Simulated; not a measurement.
The complex Pd vacancy + F interstitial in fcc Pd (the Pd site; off centre in the vacancy) and its isolated parts, neutral cells.

All values below come from PBE, PAW (plane waves to 420 eV). Details: 32-site cell; 6×6×6 shifted k-points; finite-size errors of tenths of an eV; the relaxation kept the symmetry of the starting site.

```csv
defect,charge,"E_f, elements as references (eV)"
Pd vacancy,0,1.23
F interstitial [started at void with 4Pd nearest],0,1.54
Pd vacancy + F interstitial,0,0.21
```

Binding energy, the parts less the complex: 1.23 + 1.54 − (0.21) = 2.56 eV, bound.
